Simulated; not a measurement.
Cost and result by functional for the adsorption energy of H on the unreconstructed (0001) surface of hcp Sc, one in a 2x2 cell, on top of a Sc atom, in the program (plane waves, PAW). Energies are against half an H2 molecule. Symmetry held H over that atom in the relaxation, so this need not be the stable site, and H may bind more strongly elsewhere. Single points on the PBE structure, on one kind of machine; costs are rough ratios of the slab run's core time (references not counted) to the cheapest single point. r2SCAN's cost holds its higher cutoff (500 against 420 eV). The yardstick is r2SCAN, the highest level run here, not a measurement. No spin polarisation.

| functional | relative cost | adsorption energy (eV) | less r2SCAN (eV) |
|---|---|---|---|
| RPBE | 1 | 0.13 | 0.15 |
| r2SCAN | 2 | -0.02 | 0.00 |
| PBE (the relaxed run's value) | – | 0.07 | 0.09 |

RPBE's value differs from r2SCAN's by 0.15 eV, PBE's by 0.09 eV. Closeness to the yardstick is no proof of accuracy.

The program is an electronic-structure code.
